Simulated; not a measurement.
Start of a relaxation of (Ga,In)P alloy cell GaIn3P4 (zinc blende start), prepared with a machine-learned potential:

```
CELL_PARAMETERS angstrom
     -5.81840     5.82032     5.82035
      5.81834    -5.82243     5.82240
      5.81779     5.82182    -5.82246
ATOMIC_POSITIONS crystal
  In 0.99645 0.24618 0.74161
  In 0.99599 0.49073 0.50067
  In 0.99768 0.75769 0.24427
  In 0.24615 0.00251 0.74828
  Ga 0.99874 0.99839 0.00433
  Ga 0.24856 0.24953 0.49664
  In 0.24860 0.49112 0.25004
  In 0.50992 0.74764 0.75830
  In 0.24472 0.75374 0.00076
  In 0.50231 0.00925 0.49977
  In 0.49582 0.24759 0.25661
  Ga 0.74817 0.50274 0.75147
  In 0.50323 0.50372 0.99371
  In 0.75251 0.75104 0.50400
  Ga 0.75797 0.00366 0.24981
  In 0.75276 0.24496 0.99906
  P  0.24889 0.49950 0.99815
  P  0.25214 0.74959 0.75000
  P  0.24893 0.01279 0.49821
  P  0.50257 0.25282 0.00504
  P  0.23408 0.23262 0.25052
  P  0.49818 0.48215 0.73122
  P  0.50045 0.75234 0.50236
  P  0.76367 0.99952 0.01275
  P  0.51600 0.99893 0.24772
  P  0.75292 0.26593 0.75242
  P  0.74902 0.49922 0.51203
  P  0.98381 0.75067 0.98419
  P  0.75018 0.76304 0.25144
  P  0.99876 0.00194 0.76725
  P  0.00251 0.23554 0.48674
  P  0.99833 0.50293 0.25064
```

Calculation: PBE (plane waves to 420 eV, PAW). No spin–orbit coupling. Its k-point mesh 3×3×3, Fermi–Dirac width 0.01 eV.

Held fixed: nothing of the cell; free forces relaxed under 0.03 eV/Å.

What does it relax into, and how much energy is released?

The energy falls by 0.090 eV, and the end has space group P1.

```
CELL_PARAMETERS angstrom
     -5.84550     5.84475     5.84210
      5.84474    -5.84625     5.84283
      5.84537     5.84611    -5.84359
ATOMIC_POSITIONS crystal
  In 0.99811 0.24852 0.74643
  In 0.99805 0.49348 0.50029
  In 0.99755 0.75609 0.24552
  In 0.24768 0.00289 0.75088
  Ga 0.99665 0.99646 0.00421
  Ga 0.24704 0.24513 0.49385
  In 0.24752 0.49308 0.25008
  In 0.50592 0.74773 0.75378
  In 0.24827 0.75246 0.00002
  In 0.50319 0.00740 0.49975
  In 0.49833 0.24740 0.25410
  Ga 0.74620 0.50152 0.74815
  In 0.50206 0.50239 0.99522
  In 0.75200 0.75287 0.50530
  Ga 0.75814 0.00170 0.25032
  In 0.75241 0.24856 0.00029
  P  0.24979 0.49988 0.99939
  P  0.25190 0.74980 0.74855
  P  0.24958 0.01164 0.49880
  P  0.50233 0.25278 0.00432
  P  0.23627 0.23245 0.24808
  P  0.49565 0.48342 0.73190
  P  0.49863 0.75239 0.50108
  P  0.76199 0.99923 0.01166
  P  0.51669 0.99964 0.24845
  P  0.75253 0.26639 0.75191
  P  0.74936 0.49950 0.51153
  P  0.98536 0.74851 0.98515
  P  0.74930 0.76228 0.25171
  P  0.99918 0.00296 0.76833
  P  0.00275 0.23646 0.48895
  P  0.99957 0.50501 0.25197
```
